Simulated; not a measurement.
```
CELL_PARAMETERS angstrom
      2.92803     0.00000     0.00000
     -1.46401     2.53575     0.00000
      0.00000     0.00000    43.58298
ATOMIC_POSITIONS crystal
  Au 0.00000 0.00000 0.00008
  Au 0.66667 0.33333 0.05572
  Au 0.33333 0.66667 0.11111
  Au 0.00000 0.00000 0.16650
  Au 0.66667 0.33333 0.22215
  Au 0.00000 0.00000 0.27778
  Au 0.33333 0.66667 0.33341
  Au 0.00000 0.00000 0.38905
  Au 0.66667 0.33333 0.44444
  Au 0.33333 0.66667 0.49984
  Au 0.00000 0.00000 0.55548
  Au 0.33333 0.66667 0.61111
  Au 0.66667 0.33333 0.66674
  Au 0.33333 0.66667 0.72238
  Au 0.00000 0.00000 0.77778
  Au 0.66667 0.33333 0.83317
  Au 0.33333 0.66667 0.88881
  Au 0.66667 0.33333 0.94444
```

These are PBE (plane waves to 420 eV, PAW) values and carry that method's errors. No spin–orbit coupling. Its k-point mesh 27×27×3, Fermi–Dirac width 0.1 eV.

Q: Which polytype is this, and how does it compare with the cubic form?

A: Au 18R (hccchc), stacking ACBACABACBABCBACBC, hexagonality 33 %, space group R-3m (a stacking that need not occur in nature); +2 meV/atom against 3C, layer spacing over a = 0.8269 (ideal 0.8165).
